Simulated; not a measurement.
The parent structure is Mg₂Sn (space group Fm-3m, No. 225; a = 6.664 Å; relaxed with 0.1 eV smearing). Axes: x, y, z lie along the cube axes.

Level of theory: LDA, PAW, 420 eV (spin-orbit coupling left out).

Before the change:

| Item | Result |
|---|---|
| Band gap | zero |

It is then changed as follows: compressive biaxial strain of 2.50 % in the plane normal to [001], as in epitaxy on a mismatched substrate; the out-of-plane cell vector and the atoms relax.

Task: Predict the new out-of-plane strain.

Result: The out-of-plane strain amounts to +1.85 %.

Task: How does this affect the in-plane stress?

Result: The mean in-plane stress (compression positive) is +2.5 GPa.

Task: Estimate the effect on the band gap.

Result: The band gap stays zero.

Whether these cells are dynamically stable was not tested.
